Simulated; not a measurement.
The reference is HgS in the zinc blende structure (space group F-43m, No. 216; a = 5.992 Å). Axes: x, y, z lie along the cube axes.

Method: PBE, PAW, cutoff 420 eV, spin-orbit coupling left out.

Base values:

| Property | Value |
|---|---|
| Pressure | 0.0 GPa |
| Shortest interatomic distance | 2.594 Å |

Perturbation: biaxial strain −1.00 %, plane normal [001], relaxed out of plane (Cartesian); in-plane vectors clamped, the third vector and the atoms free.

Task: Estimate the effect on the energy relative to the base.

Result: The energy goes up by 0.7 meV/atom.

Task: What does the calculation give for the pressure after the change?

Result: The pressure (mean of the normal stresses, compression positive) goes from zero to 0.3 GPa.

Task: Estimate the effect on the shortest interatomic distance.

Result: The shortest interatomic distance drops by 0.0045 Å (2.594 Å → 2.590 Å).

Stability against distortions was not tested. All final runs are without spin polarisation.
